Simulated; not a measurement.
AlP under load (space group R3m), PBE with spin-orbit coupling, rigid bands. Condition of this run: biaxial stress in (111) of 4.2 GPa (compression positive) (the target of the relaxation). Band gap 1.37 eV, N_c = 1.78e19 cm⁻³ and N_v = 2.89e19 cm⁻³ at 300 K, conductivity masses of 0.335 mₑ (electrons) and 0.602 mₑ (holes). Take k_BT = 0.02585 eV.

A film of it is 5 nm thick. Estimate the confinement energies in an infinite well.

ħ²π²/(2m t²) = 0.376 eV·nm²/(m/mₑ × t²) gives 44.9 meV for electrons and 25.0 meV for holes, so the gap would widen to about 1.44 eV. Finite barriers and nonparabolic bands lower this, and with several valleys or bands the heaviest mass along the normal sets the lowest level, not this average.

Find the intrinsic carrier density and the intrinsic Fermi level.

n_i = √(N_c N_v) exp(−E_g/2k_BT) = 2.27e19 × exp(−26.50) = 7.0e7 cm⁻³. The level lies (k_BT/2) ln(N_v/N_c) = 6 meV from mid-gap (positive towards the conduction band). Each 0.1 eV added to the gap lowers n_i by a factor of 6.9.

What thermal injection velocity √(2k_BT/πm) limits a ballistic channel?

9.30e6 cm/s for electrons and 6.93e6 cm/s for holes, a ratio of √(m_h/m_e) = 1.34, for dilute carriers.

Rigid bands with the computed gap; masses take one relaxation time for all states. Geometry: cell and atoms relaxed with PBEsol.
